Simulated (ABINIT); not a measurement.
# σyy against uniaxial strain in zinc-blende GaP (space group 216): C12 (ABINIT, LDA)

```xyz
2
Lattice="0.0000 2.6938 2.6938 2.6534 0.0000 2.6938 2.6534 2.6938 0.0000" Properties=species:S:1:pos:R:3 pbc="T T T"
Ga     0.0000     0.0000     0.0000
P      3.9801     4.0407     4.0407
```

Method of the run: LDA (PW92), norm-conserving pseudopotentials (PseudoDojo nc-sr-04 LDA standard) (plane waves; ABINIT). Settings: pseudos = [Ga.upf, P.upf]; ecut = 52 Ha; occopt = 3; tsmear = 0.00036749 Ha; ngkpt = 12 12 12; nshiftk = 1; shiftk = 0 0 0; potentials = PseudoDojo nc-sr-04 LDA standard; nband = 14; kptopt = 1; nstep = 50; tolvrs = 1e-11. The cell above is the first row's. The rows stretch one cube axis (x) by the strain ε and hold the other two. Stress is positive in tension. In all rows fractional positions and the k mesh are held.

```csv
ε (%),σyy (GPa)
-1.5,-1.01
-1.0,-0.66
-0.5,-0.32
0.0,0.01
0.5,0.32
1.0,0.62
1.5,0.91
2.0,?
```

The 7 complete rows are fitted with a parabola, σyy against ε. Least squares gives σyy = 0.007 + 0.6400·ε - 0.0257·ε². Residuals (row less fit): 0.001, -0.001, -0.001, 0.003, -0.001, -0.001, 0.001; standard error 0.002 (degrees of freedom: 4). The slope at ε = 0, 0.6400 GPa per cent, gives C12 ≈ 100 × 0.6400 = 64 GPa, for the static lattice.

Q: Estimate the missing σyy (ε = 2.0); what did the run itself give?

A: σyy = 0.007 + 0.6400 × 2.0 - 0.0257 × 2.0² = 1.184 GPa. The calculation gives 1.18 GPa, which the fit meets to the printed digits. The row lies outside the fitted rows, so this is an extrapolation.

Carrying the step between the two nearest rows on in a straight line would have given 1.20, off by 0.02; series whose last step already gives the withheld value aren't shown. The reference cell has the volume at which an earlier scan in this program and functional put its minimum by a fit. The runs keep the symmetry of the cell, so they don't test it for distortions. The unstrained cell stands at a pressure of -0.01 GPa, and the constants belong to that pressure. By symmetry this strain leaves no force on the atoms; the largest in the rows is 0.000 eV/Å. Cutoffs and mesh are single choices, not tested for convergence of this quantity. Series with a scatter that would blur these digits, or in which a gap closes, are not shown. Strain series were run only where this level's volume lies within 10 % of a first guess from the measured size.
